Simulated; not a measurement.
Slab thickness and the (111) surface of fluorite: the same face, mesh and vacuum, all atoms relaxed.

Method: PBE (plane waves to 420 eV, PAW).

```
atoms  thickness (Å)  γ (J/m²)  ionisation potential, top face (eV)                              rough cost
-----  -------------  --------  -----------------------------------  --------------------------------------
6                4.8         ?                                    –  about 10 core-seconds (a rough figure)
9                8.0         ?                                 8.17            very roughly 16 core-seconds
12              11.2         ?                                 8.17                                       –
15              14.3         ?                                 8.18                 roughly 30 core-seconds
18              17.5         ?                                 8.17                 roughly 50 core-seconds
24              23.9         ?                                 8.17            very roughly 80 core-seconds
30              30.2         ?                                 8.17           very roughly 2.2 core-minutes
42              43.0         ?                                 8.17           around 4 core-minutes (rough)
```

Question: What belongs in the gaps?

Answer: 
- 6, γ (J/m²): 0.37
- 9, γ (J/m²): 0.37
- 12, γ (J/m²): 0.37
- 15, γ (J/m²): 0.37
- 18, γ (J/m²): 0.37
- 24, γ (J/m²): 0.37
- 30, γ (J/m²): 0.37
- 42, γ (J/m²): 0.37
